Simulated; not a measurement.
We look at the energy of one form of Ge over another. The value is E(A) − E(B), in meV per atom.

A: Ge (Fd-3m), a hypothetical open framework of linked Ge4 tetrahedra (the T-carbon structure), 8 atoms in the cell, k-point mesh 6×6×6 on the run's own vectors.
```yaml
crystal:
  lattice:
    - [0.00000, 6.45235, 6.45235]
    - [6.45235, 0.00000, 6.45235]
    - [6.45235, 6.45235, 0.00000]
  atoms:
    - { symbol: Ge, position: [0.67843, 0.67843, 0.96471] }
    - { symbol: Ge, position: [0.67843, 0.67843, 0.67843] }
    - { symbol: Ge, position: [0.67843, 0.96471, 0.67843] }
    - { symbol: Ge, position: [0.96471, 0.67843, 0.67843] }
    - { symbol: Ge, position: [0.57157, 0.57157, 0.57157] }
    - { symbol: Ge, position: [0.57157, 0.57157, 0.28529] }
    - { symbol: Ge, position: [0.57157, 0.28529, 0.57157] }
    - { symbol: Ge, position: [0.28529, 0.57157, 0.57157] }
```

B: Ge (diamond, Fd-3m), 2 atoms in the cell, k-point mesh 10×10×10 on the run's own vectors.
```
Ge
1.0
    0.00000     2.87995     2.87995
    2.87995     0.00000     2.87995
    2.87995     2.87995     0.00000
Ge
2
Direct
  0.50000   0.50000   0.50000
  0.75000   0.75000   0.75000
```

Plane-wave PAW calculations with the program, its default PAW set, cutoff 420 eV, 500 eV for r2SCAN. The structures are at rest with PBE; other levels are single points on them. Neutral cells; Fermi-Dirac smearing of at most 0.05 eV in the solids, energies taken to zero width. The lattices are those relaxed with PBE, so at other levels the solids can be strained, which adds to the spread. A dispersion term (D3(BJ), or D4 for r2SCAN) was computed beside these levels and is taken off wherever the name lacks it. No zero-point or thermal terms. No structure search was made; lower ones may exist. No phonons were computed, so the higher form may be unstable once its symmetry is let go.

Question: What value does PBE give?

Answer: 952 meV/atom for A less B, so Ge (diamond, Fd-3m) (B) lies lower.

Question: What do the other levels give, and how wide is the spread?

Answer: 
```
Level   value (meV/atom)  less PBE
------  ----------------  --------
r2SCAN              1134       182
```

The levels span 182 meV/atom, from PBE (952) to r2SCAN (1134).
